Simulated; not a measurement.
Consider a (11-20) superlattice of 8 layers of ZnO and 2 of CdO (both in the wurtzite type), in-plane lattice that of ZnO; the cell holds Zn16O20Cd4 (CdO held in this type, which need not be the stable form).

These are PBE (plane waves to 420 eV, PAW) values and carry that method's errors. No spin–orbit coupling; PBE gaps are too small against experiment. Its k-point mesh 6×6×2, Fermi–Dirac width 0.01 eV.

Predict its period and gap.


```
Quantity                                                                                           Result
----------------------------------------------------------------------  ---------------------------------
period                                                                                            17.23 Å
in-plane lattice vector                                                                           5.680 Å
strain of bulk CdO held on this lattice, in plane and along the normal  -10.64 and -8.67 %, then +12.82 %
PBE gap of the superlattice over the mesh and listed points off it                                0.44 eV
```
